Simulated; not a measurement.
Base system: Sr in the fcc (Cu type) structure (space group Fm-3m, No. 225; a = 6.029 Å). Axes: x, y, z lie along the cube axes.

Method: PBE, no SOC, earlier PAW set.

Before the change:

The shortest interatomic distance is 8.056 bohr and the band gap is zero.

It is then changed as follows: a free-standing slab of 3 layers (3 atoms, 1 a layer) is cut normal to [111], with 15 Å of vacuum and the in-plane cell held at bulk.

### Question
Estimate the effect on the excess energy per area of both faces, shortest interatomic distance, band gap and change of the spacing d12 from its bulk value of 3.481 Å.

### Answer
The excess energy per area of both faces (slab less bulk energy over the cell's area: twice a surface energy) comes out as 0.69 J/m² (uncertain by up to 0.03 J/m²); the shortest interatomic distance drops by 0.146 bohr (8.056 bohr → 7.910 bohr); the band gap is still zero; the change of the spacing d12 from its bulk value of 3.481 Å comes out as -2.7 %.

The excess energy carries the mismatch between the slab's and the bulk's meshes. Stability against distortions was not tested.
